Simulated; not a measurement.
# A self-consistent single point of Zn (P6_3/mmc, 2 atoms in the cell) with the unnamed code

Method: PBEsol, PAW files made with PBE (plane waves; the unnamed code).

The input file:

Unnamed-code input:
```yaml
crystal:
  lattice:
    - [2.62612500, 0.00000000, 0.00000000]
    - [-1.31306200, 2.27429000, 0.00000000]
    - [0.00000000, 0.00000000, 4.89508900]
  atoms:
    - { symbol: Zn, position_ang: [-0.00000098, 1.51619409, 1.22377225] }
    - { symbol: Zn, position_ang: [1.31306398, 0.75809591, 3.67131675] }
basis:
  ecutwfc: 420.0
kpoints:
  mp_grid: { grid: [12, 12, 6] }
hamiltonian:
  xc: pbesol
  pseudopotentials: { paw: { folder: ./paw }, kind: paw }
scf:
  occupations: { method: fermi_dirac, width: 0.1 }
output:
  forces: true
  eigenvalues: true
  stress: true
```

The program printed (abridged):

```
WARN the atoms were moved onto the symmetric positions of the space group found under crystal.symmetry.tolerance 1.0e-5 (fractional …
Pseudopotentials: kind: paw
Pseudopotential: Zn, paw, valence charge 12
Crystal: 2 atoms, lattice volume = 29.236 Å³
Basis set: ecut = 420 eV, 575 PW (Γ), exchange–correlation on 36×36×72 points (8 copies of the dense FFT grid, shifted against one another)
Bands: 16, of which v1, the nominal top of the filled ones, is band 12 counted from 1 (11 counted from 0)
Symmetry: 24 space group operations
Space group: P63/mmc (ITA 194), of the structure as read, at distance tolerance 3.1e-5 Å
k-points: 76 of 864
PAW frozen core: Zn, regenerated for the run's functional, and the local potential with it
Initial density: superposition of atomic densities (chi_scale 0.1, normalization cell)
Initial wavefunctions: pseudopotential atomic-orbital guess
Eigensolver: davidson
Functional: x = pbesol(κ = 0.804, μ = 0.12345679012345678), c = pbesol(β = 0.046)
SCF iter   1: F=—  HF=-6562.093186 eV  |F-HF|=—  |Δ(HF+E_count)|=         —  Δρ=6.61e-2  dr2=9.71e-1  ethr=3.10e-3  ⟨swp⟩=6.1  Hψ=7166  notcnv=0
all-band conjugate gradients solve this SCF's bands
preconditioner: auto → none
SCF iter   2: F=—  HF=-6561.854057 eV  |F-HF|=—  |Δ(HF+E_count)|=   2.39e-1  Δρ=2.40e-2  dr2=8.22e-2  ethr=3.10e-3  ⟨swp⟩=2.0  Hψ=2997  notcnv=0
SCF iter   3: F=—  HF=-6561.803169 eV  |F-HF|=—  |Δ(HF+E_count)|=   5.09e-2  Δρ=1.07e-2  dr2=2.40e-2  ethr=3.42e-4  ⟨swp⟩=2.0  Hψ=2932  notcnv=0
SCF iter   4: F=—  HF=-6561.800802 eV  |F-HF|=—  |Δ(HF+E_count)|=   2.37e-3  Δρ=5.09e-3  dr2=2.26e-3  ethr=1.00e-4  ⟨swp⟩=2.1  Hψ=2141  notcnv=0
SCF iter   5: F=—  HF=-6561.801696 eV  |F-HF|=—  |Δ(HF+E_count)|=   8.94e-4  Δρ=6.07e-4  dr2=3.38e-5  ethr=9.42e-6  ⟨swp⟩=2.0  Hψ=2140  notcnv=0
SCF iter   6: F=—  HF=-6561.801705 eV  |F-HF|=—  |Δ(HF+E_count)|=   8.36e-6  Δρ=6.05e-5  dr2=3.92e-7  ethr=1.41e-7  ⟨swp⟩=2.0  Hψ=2126  notcnv=0
SCF iter   7: F=-6561.801705 eV  HF=-6561.801705 eV  |F-HF|=5.64e-10  |Δ(HF+E_count)|=   5.17e-8  Δρ=3.13e-6  dr2=1.31e-9  ethr=4.17e-10  ⟨swp⟩=6.8  Hψ=6364  notcnv=0
SCF 1 converged in 7 iterations: F = -6561.801705 eV  dr2 = 1.31e-9
SCF converged after 7 iterations
Free energy (F): -6561.801705 eV
Harris-Foulkes:  -6561.801705 eV  (|F-HF|=5.64e-10)
Internal energy: -6561.783339 eV  (E = F + TS)
E sigma→0 (E₀):  -6561.792522 eV
Entropy (-TS):   -0.018366 eV (-9.183 meV/atom)
Fermi energy:    11.504590 eV
--- Per-component energies (eV) ---
  E_band       = 104.359644
  E_kinetic    = 295.997223
  E_local      = -3469.434125  (includes V_loc(G=0)·N_el)
  E_nonlocal   = 1635.322919
  E_hartree    = 1289.396272
  E_xc         = -156.590743
  E_vxc        = -104.127982  (∫ρ·V_xc dr)
  E_paw        = -3715.626228  (= ΣΔE_a)
  E_vpaw       = -832.190667  (= ΣTr[D̂ρ^β])
  E_aug_tail   = -0.000488  (compensation charges beyond the density's cutoff)
  E_ewald      = -2442.442880
  E_core_change = 1.594712  (= ΣΔE_core)
  E_smearing   = -0.018366  (= −TS)
  E_closure    = 0.000000  (closes the sum)
  Σ components = -6561.801705   (vs F -6561.801705, Δ=0.00e0)
--- Forces (eV/Å), atoms counted from 1 ---
  atom   1  Zn     0.00000000     0.00000000     0.00000000
  atom   2  Zn    -0.00000000     0.00000000    -0.00000000
  max |Σ_I F_I| component: 3.70e-17 eV/Å
--- Stress (GPa, compression-positive) ---
       -3.992627       0.000000       0.000000
        0.000000      -3.992627       0.000000
        0.000000       0.000000       0.989903
  P = ⅓ Tr σ = -2.3318 GPa (-23.318 kbar)
  The stress holds the Pulay correction. Without it, at fixed plane waves, as pw.x and ABINIT print it: P = -2.4427 GPa
--- Band table (eV; the first three rows and the last of 76) ---
  k-point 0: bands = ["0.6680", "2.6488", "3.4271", "3.6791", "3.6791", "3.7328", "3.7328", "4.0982", "4.0982", "4.3196", "4.3196", "7.5452", "8.3782", "25.1452", "28.7770", "29.3404"]
  k-point 1: bands = ["0.8400", "2.6220", "3.4306", "3.6773", "3.6773", "3.7250", "3.7250", "4.1185", "4.1185", "4.3090", "4.3090", "5.9456", "10.3589", "22.7128", "29.5129", "29.5129"]
  k-point 2: bands = ["1.3302", "2.4744", "3.4699", "3.6775", "3.6775", "3.7063", "3.7063", "4.1688", "4.1688", "4.2775", "4.2775", "4.4743", "13.0346", "19.2937", "30.0031", "30.0031"]
  k-point 75: bands = ["3.3950", "3.3950", "3.5071", "3.5071", "3.6962", "3.6962", "3.8989", "3.8989", "4.3089", "4.3089", "12.3666", "12.3666", "13.2480", "13.2480", "13.7310", "13.7310"]
```

The run converged in 7 iterations.

The starting cell comes from a database of computed structures (which also holds hypothetical and non-ambient phases and stackings), without a prior relaxation at this level. Its lattice was rescaled by a random factor within 2.5 % of one. The unnamed code's pressure includes its estimate of the finite-basis (Pulay) stress.
